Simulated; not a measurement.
The complex Sn vacancy + S vacancy in monolayer 1T SnS2 (the Sn site; S 2.60 Å away) and its isolated parts, neutral cells.

All values below come from PBE, PAW (plane waves to 420 eV). Cell and caveats: 48-site cell; 3×3×1 Γ-centred k-points; no spin–orbit coupling; energies good to tenths of an eV.

```json
[
 {"defect": "Sn vacancy", "charge": "0", "E_f, elements as references (eV)": "6.06"},
 {"defect": "S vacancy", "charge": "0", "E_f, elements as references (eV)": "1.50"},
 {"defect": "Sn vacancy + S vacancy", "charge": "0", "E_f, elements as references (eV)": "4.75"}
]
```

Binding energy, the parts less the complex: 6.06 + 1.50 − (4.75) = 2.81 eV, bound.
